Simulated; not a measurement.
**BaMg2P2 (P-3m1, No. 164, 5 atoms in the cell; start mp-8278)**

Level of theory: dielectric-dependent PBEsol hybrid (PAW).

Numerical settings: plane-wave cutoff 460 eV, 6×6×4 k mesh (along the axes of the cell as run), Fermi–Dirac smearing 0.01 eV, scalar-relativistic PAW data made under PBE.

Cell (relaxed with PBEsol):

```
BaMg2P2
1.0
    4.34227     0.00000     0.00000
   -2.17114     3.76052     0.00000
    0.00000     0.00000     7.50119
Ba Mg P
1 2 2
Cartesian
  0.00000   0.00000   0.00000
  2.17114   1.25351   2.82048
  0.00000   2.50701   4.68070
  2.17114   1.25351   5.44940
  0.00000   2.50701   2.05178
```

```
Quantity                                                          Result
-------------------------------------------  ---------------------------
band gap                                     1.68 eV (on the SCF k mesh)
smallest direct gap on the k points sampled                      2.35 eV
Γ–Γ gap                                                          2.61 eV
```

Note: cell and atoms aren't relaxed at this level (largest force component 0.05 eV/Å).

Spin–orbit coupling is not included.

The computed numbers hold no vibrational or temperature effects.

A start named mp-… is a Materials Project structure, which need not be a measured phase.

The program is a quantum-chemistry and plane-wave code.
